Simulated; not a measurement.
CdTe, response to strain

Take CdTe in the rock salt structure (space group Fm-3m, No. 225; a = 6.127 Å; relaxed with 0.1 eV smearing) as the base. Axes: x, y, z lie along the cube axes.

Strains are applied to the cell and any free atomic positions relax; under biaxial strain the out-of-plane vector relaxes too.

Levels (PAW): PBE (420 eV, no spin-orbit coupling); PBEsol (420 eV, spin-orbit coupling left out).

The base cell above is that of PBE; each level relaxes its own structures.

Notes on the quantities. energy relative to the base: free energy F.

```tsv
case	energy relative to the base, PBE	energy relative to the base, PBEsol
biaxial strain +3.35 %, plane normal [001], relaxed out of plane	+16 meV/atom	+19 meV/atom
biaxial strain −0.18 %, plane normal [110], relaxed out of plane	0.0 meV/atom	0.0 meV/atom
isotropic strain −2.95 %	+37 meV/atom	+42 meV/atom
isotropic strain −2.30 %	+22 meV/atom	+25 meV/atom
uniaxial strain ε_yy = +5.32 %	+16 meV/atom	+19 meV/atom
tensor shear ε_xy = +0.38 %	+0.1 meV/atom	+0.1 meV/atom
```

The two levels differ by at most about 5.0 meV/atom. They put the cases in the same order.

Whether these cells are dynamically stable was not tested. The final runs are not spin-polarised. This is not the structure that CdTe has at room temperature and ambient pressure.
